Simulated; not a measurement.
**(ScN)6/(TiN)6 rock salt (001) superlattice on TiN**

A (001) superlattice of 6 layers of ScN and 6 of TiN (both in the rock salt type), in-plane lattice that of TiN; the cell holds Sc6N12Ti6.

These are PBE (plane waves to 420 eV, PAW) values and carry that method's errors. No spin–orbit coupling; the runs are not spin-polarised. Its k-point mesh 12×12×2, Fermi–Dirac width 0.05 eV.

- period: 26.69 Å
- in-plane lattice vector: 3.003 Å
- band offsets: not given, since the middle of a layer isn't like its bulk (the averaged potential bends, or planes rumple or pair)

```
CELL_PARAMETERS angstrom
      3.00284     0.00000     0.00000
      0.00000     3.00284     0.00000
      0.00000     0.00000    26.69340
ATOMIC_POSITIONS crystal
  Sc 0.00000 0.00000 0.00172
  N  0.50000 0.50000 0.99896
  Sc 0.50000 0.50000 0.08894
  N  0.00000 0.00000 0.08731
  Sc 0.00000 0.00000 0.17567
  N  0.50000 0.50000 0.17504
  Sc 0.50000 0.50000 0.26234
  N  0.00000 0.00000 0.26297
  Sc 0.00000 0.00000 0.34908
  N  0.50000 0.50000 0.35070
  Sc 0.50000 0.50000 0.43630
  N  0.00000 0.00000 0.43905
  Ti 0.00000 0.00000 0.52012
  N  0.50000 0.50000 0.52033
  Ti 0.50000 0.50000 0.59984
  N  0.00000 0.00000 0.59943
  Ti 0.00000 0.00000 0.67886
  N  0.50000 0.50000 0.67949
  Ti 0.50000 0.50000 0.75916
  N  0.00000 0.00000 0.75853
  Ti 0.00000 0.00000 0.83818
  N  0.50000 0.50000 0.83858
  Ti 0.50000 0.50000 0.91790
  N  0.00000 0.00000 0.91768
```
